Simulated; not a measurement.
# A computed series for Sn: response to strain

Base system: Sn in the diamond structure (space group Fd-3m, No. 227; relaxed with 0.1 eV smearing).

```yaml
crystal:
  lattice:
    - [0.00000, 3.32808, 3.32808]
    - [3.32808, 0.00000, 3.32808]
    - [3.32808, 3.32808, 0.00000]
  atoms:
    - { symbol: Sn, position: [0.00000, 0.00000, 0.00000] }
    - { symbol: Sn, position: [0.25000, 0.25000, 0.25000] }
```

Cartesian axes are those of the cell as printed.

Strains are applied to the cell and any free atomic positions relax; under biaxial strain the out-of-plane vector relaxes too.

Calculations: PBE, spin-orbit coupling left out.

Notes on the quantities. energy relative to the base: free energy F; in-plane stress: mean in-plane stress (compression positive).

```csv
variant,ratio −ε⊥/ε∥,energy relative to the base,in-plane stress
base,–,0 meV/atom,–
"biaxial strain −2.50 %, plane normal [111], relaxed out of plane",0.56,+12 meV/atom,+2.1 GPa
"biaxial strain −1.67 %, plane normal [111], relaxed out of plane",0.55,+5.2 meV/atom,+1.4 GPa
"biaxial strain −1.25 %, plane normal [111], relaxed out of plane",0.55,+2.9 meV/atom,+1.0 GPa
"biaxial strain −0.42 %, plane normal [111], relaxed out of plane",–,+0.3 meV/atom,+0.3 GPa
"biaxial strain +0.42 %, plane normal [111], relaxed out of plane",–,+0.3 meV/atom,-0.3 GPa
"biaxial strain +0.83 %, plane normal [111], relaxed out of plane",0.55,+1.2 meV/atom,-0.6 GPa
"biaxial strain +1.67 %, plane normal [111], relaxed out of plane",0.54,+4.8 meV/atom,-1.2 GPa
"biaxial strain +2.08 %, plane normal [111], relaxed out of plane",0.54,+7.4 meV/atom,-1.5 GPa
"biaxial strain +2.50 %, plane normal [111], relaxed out of plane",0.55,+10 meV/atom,-1.7 GPa
```

No phonon test of stability was made.
